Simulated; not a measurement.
# CuNi3N, response to strain

Take CuNi$_{3}$N in the anti-perovskite structure (space group Pm-3m, No. 221; a = 3.684 Å; non-magnetic; a cell from a computed database, its experimental status unchecked) as the base. Axes: x, y, z lie along the cube axes.

Strains are applied to the cell and any free atomic positions relax; under biaxial strain the out-of-plane vector relaxes too; under stress the whole cell relaxes.

Calculations: plane-wave PAW DFT at the PBEsol level (unnamed code 420 eV), scalar-relativistic without spin-orbit coupling.

Notes on the quantities. energy relative to the base: free energy F; pressure: mean of the normal stresses, compression positive.

```json
[
 {"change": "base", "energy relative to the base": "0 meV/atom", "pressure": "0.0 GPa", "volume per atom": "10.00 Å³", "space group": "Pm-3m (No. 221)"},
 {"change": "biaxial strain −2.64 %, plane normal [001], relaxed out of plane", "energy relative to the base": "+21 meV/atom", "pressure": "9.1 GPa", "volume per atom": "9.67 Å³", "space group": "P4/mmm (No. 123)"},
 {"change": "biaxial strain +4.68 %, plane normal [111], relaxed out of plane", "energy relative to the base": "[?]", "pressure": "[?]", "volume per atom": "[?]", "space group": "R-3m (No. 166)"},
 {"change": "uniaxial stress, 0.5 GPa compression along z", "energy relative to the base": "0.0 meV/atom", "pressure": "–", "volume per atom": "10.00 Å³", "space group": "P4/mmm (No. 123)"},
 {"change": "tensor shear ε_yz = +0.55 %", "energy relative to the base": "+0.2 meV/atom", "pressure": "0.0 GPa", "volume per atom": "10.00 Å³", "space group": "Cmmm (No. 65)"}
]
```

Question: What belongs in the blanks?

Answer: 
- biaxial strain +4.68 %, plane normal [111], relaxed out of plane, energy relative to the base: +27 meV/atom
- biaxial strain +4.68 %, plane normal [111], relaxed out of plane, pressure: -6.1 GPa
- biaxial strain +4.68 %, plane normal [111], relaxed out of plane, volume per atom: 10.32 Å³

Without a gap, meshes like the base's 13×13×13 leave anisotropic stresses uncertain by several tenths of a GPa, and small strain energies with them. Stability under load was not tested beyond the relaxation. Seeded moments were not kept for the base. All final runs are without spin polarisation.
